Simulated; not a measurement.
The parent structure is SnTe in the rock salt structure (space group Fm-3m, No. 225; a = 6.3697 Å). Axes: x, y, z lie along the cube axes.

Computed with DFT with r2SCAN, PAW potentials and a 500 eV plane-wave cutoff, no SOC.

For the base:

The pressure is 0.00 GPa.

Modification: the cell is compressed by 0.13 % along y with no lateral relaxation, atoms relaxed at fixed cell.

Problem. What happens to the pressure?

Solution. The pressure (mean of the normal stresses, compression positive) rises slightly, from 0.00 GPa to 0.06 GPa.

Problem. Predict the new energy relative to the base.

Solution. The energy hardly moves.

Only the compressed cell carries an imposed strain; the base is relaxed. No phonon test of stability was made.
